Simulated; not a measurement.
Consider InSb in the zinc blende structure (space group F-43m, No. 216; a = 6.5559 Å). Axes: x, y, z lie along the cube axes.

It is then changed as follows: uniaxial stress, 1 GPa compression along x, with the cell and atoms free to relax against it.

Levels (PAW): r2SCAN (500 eV, scalar-relativistic without spin-orbit coupling); HSE06+SOC (420 eV, noncollinear with spin-orbit coupling).

The geometry is relaxed with r2SCAN.

```
Quantity         Result
---------------  ------
r2SCAN band gap    0.05 eV
```

Task: How does going to HSE06+SOC change the band gap and valence-band top at Γ?

Result: The band gap stays at about 0.05 eV (r2SCAN: 0.05 eV); the valence-band top at Γ (three highest Kramers pairs, from the VBM) is 0.00, -0.09, -0.86 eV.

Single points use the geometry relaxed with r2SCAN. The hybrid gap comes from the SCF mesh plus the semilocal run's edge points and a few special points and is an upper bound. The spin-orbit shifts are approximate. Spin-orbit coupling, missing from the scalar runs, can matter with Sb. Load acts through the strain it causes; cell and atoms are relaxed under it. Beyond what the load breaks, stability against distortions was not tested. The runs without spin-orbit coupling are not spin-polarised. A zero or small gap of InSb can be the functional's error rather than a property of the material. The character of the levels at Γ was not resolved: with gaps this small, the load may put the s-like level below the highest p-like one (band inversion), so equal gaps need not mean the same band order, and the three valence pairs need not all be p-like.
